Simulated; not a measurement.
Cell and atoms of amorphous silicon nitride (Si30N40):

```xyz
70
Lattice="9.3127 0.0000 0.0000 0.0000 9.3127 0.0000 0.0000 0.0000 9.3127" Properties=species:S:1:pos:R:3 pbc="T T T"
Si     4.3639     5.0885     3.7130
Si     2.2382     7.6954     0.6471
Si     6.1803     8.3919     2.5497
Si     5.0207     1.4876     1.0221
Si     6.2004     0.8811     5.2496
Si     3.8943     2.8621     5.8988
Si     3.6593     7.4682     7.9211
Si     7.8213     1.1030     0.7574
Si     0.5633     5.3270     8.4721
Si     7.1350     5.6190     3.2075
Si     9.1533     3.6309     1.4858
Si     3.1437     0.5640     7.6593
Si     3.8645     0.9771     3.2626
Si     8.7264     8.1577     0.4530
Si     5.2503     5.2167     7.4205
Si     5.9062     2.8081     3.6294
Si     0.8277     0.6463     2.3889
Si     1.0275     2.8686     6.3574
Si     7.0767     7.2435     5.6164
Si     8.1897     0.4150     7.1513
Si     4.9667     6.0912     1.0496
Si     9.3015     7.8145     4.7976
Si     2.3558     5.6063     5.9731
Si     4.4616     8.0742     5.2088
Si     5.6836     2.0557     7.9900
Si     1.9228     3.1310     3.4933
Si     7.5963     5.2376     0.2656
Si     2.5823     7.4323     3.8790
Si     8.9216     1.5836     4.6916
Si     2.2754     5.4166     1.6742
N      0.8963     8.7132     1.2236
N      4.0665     7.3345     0.2883
N      8.5616     6.5938     9.0017
N      2.2924     1.5842     2.7759
N      2.1778     6.9779     2.3608
N      8.8763     4.0538     9.1092
N      4.2400     1.3751     8.7690
N      1.3374     4.1187     2.2212
N      3.9380     5.0685     2.0266
N      0.6787     2.9396     4.6172
N      7.5090     8.8675     1.5880
N      8.3372     8.3013     6.1774
N      8.4799     0.2173     8.7560
N      6.4989     2.0518     0.2365
N      5.1064     3.4700     7.0280
N      6.5406     0.9988     6.9046
N      3.9171     6.5011     4.6029
N      6.0478     6.6893     2.3263
N      9.1164     1.6471     6.4415
N      5.9049     5.2658     9.1148
N      6.1321     6.2875     6.4976
N      4.7635     2.4790     2.4085
N      7.8665     4.7263     1.9512
N      4.8901     0.0895     2.0940
N      3.5767     5.8681     7.2271
N      2.5835     2.0076     6.6684
N      6.0684     8.5282     4.5716
N      2.2815     8.5078     8.3131
N      1.1390     4.6111     6.8958
N      7.2436     1.8292     4.2269
N      5.9791     4.4956     3.9704
N      1.4645     6.9218     5.1317
N      1.7854     5.9744     0.1410
N      4.7676     1.8084     4.7812
N      8.0462     6.6291     4.2889
N      3.3330     8.9187     4.2085
N      3.1437     4.0272     4.6728
N      9.0095     1.9177     1.7542
N      4.2158     8.6769     6.7828
N      0.1970     0.0652     3.9518
```

All values below come from PBE, scalar-relativistic without spin-orbit coupling (plane waves to 420 eV, PAW).

The cell was made by melting and quenching with the CHGNet potential and then relaxed with DFT. N atoms were pushed apart under 1.9 Å during the dynamics, to hinder bonds among them. The hot cell started wider than the set density and was brought back towards it in steps. It is the lowest in DFT energy of 2 quenches. It is a model cell: composition and starting density were chosen by hand, and all elements were melted together. No dispersion term was used. Its density started from a set value of 2.93 and ended at 2.88 g/cm³. Cooling (nominally 91 K/ps over its main leg) ran many orders faster than in experiment, which tends to leave more defects and strain. One small periodic cell is one sample of the glass; other quenches scatter about these values. The volume was free in the relaxation, at fixed shape. Stress components on the final sampling reach 4.6 GPa.

Bonds are counted up to Si-Si 2.60 Å, Si-N 2.36 Å, N-N 1.70 Å. Two cations that share two anions don't count as bonded, nor two that share one unless they lie closer than Si-Si 2.38 Å.

Q: Give the coordination numbers, mean bond lengths and angles.

A: 
| Quantity | Value |
|---|---|
| Mean coordination of Si by anions | 4.10 (27 with 4, 3 with 5) |
| Mean coordination of N | 3.08 (1 with 2, 35 with 3, 4 with 4) |
| Mean Si-N bond | 1.775 Å (spread 0.086 Å, 123 counted) |
| Bond angle at Si | mean 108.7°, spread 15.1° |
| Bond angle at N | mean 114.9°, spread 18.0° |

Q: Which atoms depart from the most common coordination of their element?

A: Si2 has 5 (N31 1.78 Å, N58 1.84 Å, N63 1.85 Å, N35 1.86 Å, N32 1.90 Å); Si13 has 5 (N66 1.75 Å, N34 1.75 Å, N54 1.79 Å, N52 1.95 Å, N64 1.95 Å); Si23 has 5 (N55 1.77 Å, N62 1.80 Å, N59 1.82 Å, N67 2.19 Å, N47 2.26 Å); N47 has 4 (Si1 1.73 Å, Si24 1.77 Å, Si28 1.78 Å, Si23 2.26 Å); N51 has 2 (Si19 1.61 Å, Si15 1.67 Å); N57 has 4 (Si24 1.79 Å, Si5 1.80 Å, Si19 1.94 Å, Si3 2.03 Å); N64 has 4 (Si6 1.77 Å, Si5 1.77 Å, Si16 1.90 Å, Si13 1.95 Å); N67 has 4 (Si6 1.85 Å, Si1 1.88 Å, Si26 1.92 Å, Si23 2.19 Å).

Q: List the pairs of like atoms that count as bonded by the rules above.

A: There are none by these rules.

Q: What Bader charges do the atoms carry, from a run on the zone centre alone?

A: Means (range): Si +3.07 e (+2.92 to +3.16), N -2.31 e (-2.36 to -2.23).
```tsv
atom	charge (e)
Si1	+3.08
Si2	+3.07
Si3	+3.05
Si4	+3.08
Si5	+3.08
Si6	+3.05
Si7	+3.06
Si8	+3.10
Si9	+3.04
Si10	+3.12
Si11	+3.11
Si12	+3.04
Si13	+3.10
Si14	+3.07
Si15	+3.09
Si16	+3.04
Si17	+3.08
Si18	+3.05
Si19	+3.08
Si20	+3.16
Si21	+3.10
Si22	+3.07
Si23	+2.92
Si24	+3.08
Si25	+3.07
Si26	+3.08
Si27	+3.05
Si28	+3.11
Si29	+3.08
Si30	+3.13
N31	-2.30
N32	-2.26
N33	-2.26
N34	-2.30
N35	-2.33
N36	-2.31
N37	-2.30
N38	-2.36
N39	-2.33
N40	-2.32
N41	-2.28
N42	-2.32
N43	-2.36
N44	-2.33
N45	-2.29
N46	-2.34
N47	-2.33
N48	-2.33
N49	-2.33
N50	-2.31
N51	-2.23
N52	-2.24
N53	-2.32
N54	-2.30
N55	-2.31
N56	-2.28
N57	-2.36
N58	-2.26
N59	-2.23
N60	-2.32
N61	-2.33
N62	-2.30
N63	-2.31
N64	-2.36
N65	-2.31
N66	-2.34
N67	-2.24
N68	-2.32
N69	-2.30
N70	-2.29
```
